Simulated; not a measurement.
Amorphous silicon (Si$_{64}$)

The cell was made by melting and quenching with the CHGNet potential and then relaxed with DFT. The hot cell started wider than the set density and was brought back towards it in steps. It is the lowest in DFT energy of 2 quenches. It is a model cell: composition and starting density were chosen by hand, and all elements were melted together. No dispersion term was used. It was annealed in between by ab initio MD, 81 steps of 2.0 fs from 1045 K.

These are PBE, scalar-relativistic without spin-orbit coupling (plane waves to 420 eV, PAW) values and carry that method's errors. Geometry, pressure, stress and energy are those of the PBE run. Its sampling: a 2×2×2 Γ-centred mesh; Fermi-Dirac width 0.05 eV; no spin polarisation. The levels at the Fermi energy are partly filled. A closed spacing in one fast-quenched cell at PBE doesn't show the material to be a metal.

| Item | Result |
|---|---|
| Number of atoms in the cell | 64 |
| Density (volume relaxed, without dispersion) | 2.30 g/cm³ |
| Volume per atom | 20.27 Å³ |
| Pressure on a 2×2×2 Γ-centred mesh | 0.15 GPa |
| Largest force and stress component on that mesh (the relaxation ran on one k-point at (1/4, 1/4, 1/4)) | 0.17 eV/Å and 0.3 GPa |
| Energy relative to silicon (lowest mix at this level among the phases computed, not always the ambient ones) | 0.263 eV/atom |
| Gap on a 2×2×2 Γ-centred mesh (PBE) | within the smearing (under twice its width) |

Bonds are counted up to Si-Si 2.68 Å.

```json
{
  "Mean coordination of Si": "3.97 (1 with 2, 1 with 3, 61 with 4, 1 with 5)",
  "Mean Si-Si bond": "2.385 Å (spread 0.052 Å, 127 counted)",
  "Bond angle at Si": "mean 108.6°, spread 14.6°"
}
```

Its density started from a set value of 2.29 g/cm³. The quench (nominally 58 K/ps over its main leg) was far faster than any real one, so the model tends to hold more defects than a real film. Values belong to this one cell and scatter from quench to quench. Volume and shape were free in the relaxation. On a 2×2×2 Γ-centred mesh force components of up to 0.17 eV/Å stay, since the relaxation ran on one k-point at (1/4, 1/4, 1/4).
